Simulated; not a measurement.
A 32-atom cell of Zn(S,Se) started in the zinc blende structure, site fractions S 0.625, Se 0.375, short-range order -0.02 in the first shell of the mixed sites (0 is random, a negative value favours unlike neighbours), space group P1 at the end. The mixed sublattice has 16 sites.

The mixing enthalpy is taken against the end members in the zinc blende type, relaxed in the same cell and mesh.

Computed with PBE (plane waves to 420 eV, PAW). No spin–orbit coupling; PBE gaps are too small against experiment. Its k-point mesh 3×3×3, Fermi–Dirac width 0.01 eV.

```tsv
cell	energy at zero smearing (eV)	PBE gap (eV)
ZnS	-67563.749	2.009
ZnSe	-140632.587	1.151
Zn8S5Se3	-94964.330	1.590
```

Problem. Work out the mixing enthalpy per mixed site and the interaction parameter Ω of a regular solution, and the gap bowing b.

Solution. With x = 6/16 of the second end member, ΔH = [-94964.330 − 10/16 × (-67563.749) − 6/16 × (-140632.587)] / 16 = 15 meV against the separate end members. Ω = ΔH / x(1 − x) = 62 meV. b = [0.625 × 2.009 + 0.375 × 1.151 − 1.590] / x(1 − x) = 0.4 eV, from this one cell.
